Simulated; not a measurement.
Start of a relaxation of (ZnSe)7/(CdS)7 wurtzite (11-20) superlattice on CdS (ZnSe held in this type, which need not be the stable form):

```yaml
crystal:
  lattice:
    - [7.26807, 0.00000, 0.00000]
    - [0.00000, 6.82890, 0.00000]
    - [0.00000, 0.00000, 28.46538]
  atoms:
    - { symbol: Zn, position: [0.00000, 0.00000, 0.00000] }
    - { symbol: Se, position: [0.00000, 0.37600, 0.00000] }
    - { symbol: Zn, position: [0.66667, 0.50000, 0.00000] }
    - { symbol: Se, position: [0.66667, 0.87600, 0.00000] }
    - { symbol: Zn, position: [0.50000, 0.00000, 0.06915] }
    - { symbol: Se, position: [0.50000, 0.37600, 0.06915] }
    - { symbol: Zn, position: [0.16667, 0.50000, 0.06915] }
    - { symbol: Se, position: [0.16667, 0.87600, 0.06915] }
    - { symbol: Zn, position: [0.00000, 0.00000, 0.13829] }
    - { symbol: Se, position: [0.00000, 0.37600, 0.13829] }
    - { symbol: Zn, position: [0.66667, 0.50000, 0.13829] }
    - { symbol: Se, position: [0.66667, 0.87600, 0.13829] }
    - { symbol: Zn, position: [0.50000, 0.00000, 0.20744] }
    - { symbol: Se, position: [0.50000, 0.37600, 0.20744] }
    - { symbol: Zn, position: [0.16667, 0.50000, 0.20744] }
    - { symbol: Se, position: [0.16667, 0.87600, 0.20744] }
    - { symbol: Zn, position: [0.00000, 0.00000, 0.27658] }
    - { symbol: Se, position: [0.00000, 0.37600, 0.27658] }
    - { symbol: Zn, position: [0.66667, 0.50000, 0.27658] }
    - { symbol: Se, position: [0.66667, 0.87600, 0.27658] }
    - { symbol: Zn, position: [0.50000, 0.00000, 0.34573] }
    - { symbol: Se, position: [0.50000, 0.37600, 0.34573] }
    - { symbol: Zn, position: [0.16667, 0.50000, 0.34573] }
    - { symbol: Se, position: [0.16667, 0.87600, 0.34573] }
    - { symbol: Zn, position: [0.00000, 0.00000, 0.41487] }
    - { symbol: Se, position: [0.00000, 0.37600, 0.41487] }
    - { symbol: Zn, position: [0.66667, 0.50000, 0.41487] }
    - { symbol: Se, position: [0.66667, 0.87600, 0.41487] }
    - { symbol: Cd, position: [0.50000, 0.00000, 0.48630] }
    - { symbol: S, position: [0.50000, 0.37600, 0.48630] }
    - { symbol: Cd, position: [0.16667, 0.50000, 0.48630] }
    - { symbol: S, position: [0.16667, 0.87600, 0.48630] }
    - { symbol: Cd, position: [0.00000, 0.00000, 0.56001] }
    - { symbol: S, position: [0.00000, 0.37600, 0.56001] }
    - { symbol: Cd, position: [0.66667, 0.50000, 0.56001] }
    - { symbol: S, position: [0.66667, 0.87600, 0.56001] }
    - { symbol: Cd, position: [0.50000, 0.00000, 0.63372] }
    - { symbol: S, position: [0.50000, 0.37600, 0.63372] }
    - { symbol: Cd, position: [0.16667, 0.50000, 0.63372] }
    - { symbol: S, position: [0.16667, 0.87600, 0.63372] }
    - { symbol: Cd, position: [0.00000, 0.00000, 0.70744] }
    - { symbol: S, position: [0.00000, 0.37600, 0.70744] }
    - { symbol: Cd, position: [0.66667, 0.50000, 0.70744] }
    - { symbol: S, position: [0.66667, 0.87600, 0.70744] }
    - { symbol: Cd, position: [0.50000, 0.00000, 0.78115] }
    - { symbol: S, position: [0.50000, 0.37600, 0.78115] }
    - { symbol: Cd, position: [0.16667, 0.50000, 0.78115] }
    - { symbol: S, position: [0.16667, 0.87600, 0.78115] }
    - { symbol: Cd, position: [0.00000, 0.00000, 0.85486] }
    - { symbol: S, position: [0.00000, 0.37600, 0.85486] }
    - { symbol: Cd, position: [0.66667, 0.50000, 0.85486] }
    - { symbol: S, position: [0.66667, 0.87600, 0.85486] }
    - { symbol: Cd, position: [0.50000, 0.00000, 0.92857] }
    - { symbol: S, position: [0.50000, 0.37600, 0.92857] }
    - { symbol: Cd, position: [0.16667, 0.50000, 0.92857] }
    - { symbol: S, position: [0.16667, 0.87600, 0.92857] }
```

Calculation: PBE (plane waves to 420 eV, PAW). No spin–orbit coupling. Its k-point mesh 4×4×1, Fermi–Dirac width 0.01 eV.

Held fixed: cell quantities a, b, angles; free forces relaxed under 0.02 eV/Å.

**Question.** What does it relax into, and how much energy is released?

**Answer.** The energy falls by 0.693 eV, and the end has space group Pmc2_1, which the start had and the run cannot lower.

```yaml
crystal:
  lattice:
    - [7.26807, 0.00000, 0.00000]
    - [0.00000, 6.82890, 0.00000]
    - [0.00000, 0.00000, 28.49886]
  atoms:
    - { symbol: Zn, position: [0.00463, 0.99081, 0.99856] }
    - { symbol: Se, position: [0.98577, 0.35948, 0.00088] }
    - { symbol: Zn, position: [0.66204, 0.49081, 0.99856] }
    - { symbol: Se, position: [0.68090, 0.85948, 0.00088] }
    - { symbol: Zn, position: [0.50302, 0.98934, 0.06905] }
    - { symbol: Se, position: [0.49054, 0.36068, 0.06808] }
    - { symbol: Zn, position: [0.16364, 0.48934, 0.06905] }
    - { symbol: Se, position: [0.17613, 0.86068, 0.06808] }
    - { symbol: Zn, position: [0.00237, 0.98857, 0.13766] }
    - { symbol: Se, position: [0.99187, 0.36033, 0.13827] }
    - { symbol: Zn, position: [0.66429, 0.48857, 0.13766] }
    - { symbol: Se, position: [0.67480, 0.86033, 0.13827] }
    - { symbol: Zn, position: [0.50147, 0.98902, 0.20744] }
    - { symbol: Se, position: [0.49248, 0.36068, 0.20744] }
    - { symbol: Zn, position: [0.16520, 0.48902, 0.20744] }
    - { symbol: Se, position: [0.17419, 0.86068, 0.20744] }
    - { symbol: Zn, position: [0.00237, 0.98857, 0.27721] }
    - { symbol: Se, position: [0.99187, 0.36033, 0.27660] }
    - { symbol: Zn, position: [0.66429, 0.48857, 0.27721] }
    - { symbol: Se, position: [0.67480, 0.86033, 0.27660] }
    - { symbol: Zn, position: [0.50302, 0.98934, 0.34582] }
    - { symbol: Se, position: [0.49054, 0.36068, 0.34680] }
    - { symbol: Zn, position: [0.16364, 0.48934, 0.34582] }
    - { symbol: Se, position: [0.17613, 0.86068, 0.34680] }
    - { symbol: Zn, position: [0.00463, 0.99081, 0.41631] }
    - { symbol: Se, position: [0.98577, 0.35948, 0.41399] }
    - { symbol: Zn, position: [0.66204, 0.49081, 0.41631] }
    - { symbol: Se, position: [0.68090, 0.85948, 0.41399] }
    - { symbol: Cd, position: [0.49672, 0.01115, 0.48660] }
    - { symbol: S, position: [0.50629, 0.38925, 0.48508] }
    - { symbol: Cd, position: [0.16995, 0.51115, 0.48660] }
    - { symbol: S, position: [0.16038, 0.88925, 0.48508] }
    - { symbol: Cd, position: [0.99677, 0.01279, 0.55959] }
    - { symbol: S, position: [0.00328, 0.38949, 0.56056] }
    - { symbol: Cd, position: [0.66989, 0.51279, 0.55959] }
    - { symbol: S, position: [0.66339, 0.88949, 0.56056] }
    - { symbol: Cd, position: [0.49811, 0.01369, 0.63413] }
    - { symbol: S, position: [0.50196, 0.39032, 0.63345] }
    - { symbol: Cd, position: [0.16856, 0.51369, 0.63413] }
    - { symbol: S, position: [0.16470, 0.89032, 0.63345] }
    - { symbol: Cd, position: [0.99915, 0.01288, 0.70744] }
    - { symbol: S, position: [0.00101, 0.38960, 0.70744] }
    - { symbol: Cd, position: [0.66752, 0.51288, 0.70744] }
    - { symbol: S, position: [0.66566, 0.88960, 0.70744] }
    - { symbol: Cd, position: [0.49811, 0.01369, 0.78074] }
    - { symbol: S, position: [0.50196, 0.39032, 0.78142] }
    - { symbol: Cd, position: [0.16856, 0.51369, 0.78074] }
    - { symbol: S, position: [0.16470, 0.89032, 0.78142] }
    - { symbol: Cd, position: [0.99677, 0.01279, 0.85529] }
    - { symbol: S, position: [0.00328, 0.38949, 0.85431] }
    - { symbol: Cd, position: [0.66989, 0.51279, 0.85529] }
    - { symbol: S, position: [0.66339, 0.88949, 0.85431] }
    - { symbol: Cd, position: [0.49672, 0.01115, 0.92827] }
    - { symbol: S, position: [0.50629, 0.38925, 0.92979] }
    - { symbol: Cd, position: [0.16995, 0.51115, 0.92827] }
    - { symbol: S, position: [0.16038, 0.88925, 0.92979] }
```
